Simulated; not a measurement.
Consider a periodic stack without vacuum, tetragonal ZrO2 (0 0 1) on alpha cristobalite (0 0 1), 1 Mg on Zr sites and one O taken out at each interface, 2 anions of the cut taken off so that formal charges cancel (film strained to the substrate, faces as cut): substrate slab Si8O14, film Mg2Zr8O20, surface cells [[0, 1], [-1, 0]] and [[-1, 1], [-1, -1]], film strained by -0.7 and -0.7 %, faces Si/Si and O/O as cut (like faces can put a slab off its formula). Its start:

```yaml
crystal:
  lattice:
    - [5.08305, 0.00000, 0.04571]
    - [0.00000, 5.08305, 0.16256]
    - [-0.57810, 0.94787, 28.42151]
  atoms:
    - { symbol: Si, position: [0.25368, 0.28965, 0.14311] }
    - { symbol: Si, position: [0.81615, 0.91305, 0.01065] }
    - { symbol: Si, position: [0.74184, 0.36479, 0.07689] }
    - { symbol: Si, position: [0.31098, 0.76057, 0.20872] }
    - { symbol: O, position: [0.25182, 0.48022, 0.18653] }
    - { symbol: O, position: [0.48262, 0.40686, 0.10808] }
    - { symbol: O, position: [0.82790, 0.64093, 0.04775] }
    - { symbol: O, position: [0.98136, 0.28199, 0.11292] }
    - { symbol: O, position: [0.29285, 0.99116, 0.16638] }
    - { symbol: O, position: [0.65858, 0.11755, 0.04465] }
    - { symbol: Si, position: [0.26791, 0.16542, 0.40690] }
    - { symbol: Si, position: [0.81502, 0.78144, 0.27503] }
    - { symbol: Si, position: [0.76696, 0.25609, 0.34169] }
    - { symbol: Si, position: [0.24063, 0.62849, 0.47079] }
    - { symbol: O, position: [0.37654, 0.38154, 0.44421] }
    - { symbol: O, position: [0.50533, 0.14660, 0.36951] }
    - { symbol: O, position: [0.73730, 0.54384, 0.31375] }
    - { symbol: O, position: [0.00539, 0.28111, 0.37991] }
    - { symbol: O, position: [0.10370, 0.76681, 0.25180] }
    - { symbol: O, position: [0.17771, 0.87317, 0.43080] }
    - { symbol: O, position: [0.60191, 0.78625, 0.23216] }
    - { symbol: O, position: [0.82618, 0.04941, 0.30245] }
    - { symbol: Mg, position: [0.72148, 0.58999, 0.54257] }
    - { symbol: Zr, position: [0.20554, 0.09814, 0.54883] }
    - { symbol: Zr, position: [0.67583, 0.11243, 0.63674] }
    - { symbol: Zr, position: [0.15105, 0.60342, 0.63423] }
    - { symbol: O, position: [0.01196, 0.46308, 0.50135] }
    - { symbol: O, position: [0.41900, 0.86190, 0.60495] }
    - { symbol: O, position: [0.97276, 0.31894, 0.59734] }
    - { symbol: O, position: [0.42048, 0.78893, 0.50858] }
    - { symbol: O, position: [0.93169, 0.84158, 0.57618] }
    - { symbol: O, position: [0.48268, 0.33156, 0.57367] }
    - { symbol: Zr, position: [0.70545, 0.58384, 0.73930] }
    - { symbol: Zr, position: [0.18510, 0.10299, 0.72660] }
    - { symbol: Zr, position: [0.73671, 0.05201, 0.83245] }
    - { symbol: Zr, position: [0.20547, 0.51612, 0.82827] }
    - { symbol: O, position: [0.48747, 0.86552, 0.70305] }
    - { symbol: O, position: [0.91310, 0.36585, 0.69174] }
    - { symbol: O, position: [0.54829, 0.72529, 0.80917] }
    - { symbol: O, position: [0.95900, 0.29052, 0.78744] }
    - { symbol: O, position: [0.97152, 0.87885, 0.67223] }
    - { symbol: O, position: [0.41224, 0.35058, 0.67062] }
    - { symbol: O, position: [0.02667, 0.78481, 0.76770] }
    - { symbol: O, position: [0.46116, 0.28641, 0.76813] }
    - { symbol: Mg, position: [0.78441, 0.39624, 0.95135] }
    - { symbol: Zr, position: [0.18472, 0.02248, 0.92545] }
    - { symbol: O, position: [0.94653, 0.29692, 0.88898] }
    - { symbol: O, position: [0.03209, 0.14178, 0.99025] }
    - { symbol: O, position: [0.03934, 0.80997, 0.86412] }
    - { symbol: O, position: [0.41426, 0.20131, 0.86079] }
    - { symbol: O, position: [0.83562, 0.75762, 0.96058] }
    - { symbol: O, position: [0.50191, 0.15397, 0.95168] }
```

The start was prepared with a machine-learned potential, and the result is one local minimum, with the in-plane cell held and forces under 0.04 eV/Å; the film can end far from its bulk form.

Level of theory: PBE (plane waves to 420 eV, PAW). Scalar-relativistic, without spin–orbit coupling; the runs are not spin-polarised; PBE gaps are too small against experiment. Its k-point mesh 5×5×1, Fermi–Dirac width 0.05 eV.

Problem. Predict the relaxed interface.

Solution. The interface area comes out as 25.9 Å², the period comes out as 27.18 Å and the gaps between the outermost planes at the two interfaces is 0.91 and 0.39 Å. The O–Si contacts across the interfaces within 1.22 times the sum of covalent radii is 5, mean 1.70 Å and the Si–Zr contacts across the interfaces within 1.22 times the sum of covalent radii is 3, mean 3.20 Å. The Mg–Si contacts across the interfaces within 1.22 times the sum of covalent radii is 2, mean 2.88 Å and the Mg–O contacts across the interfaces within 1.22 times the sum of covalent radii comes out as 1, mean 2.11 Å.
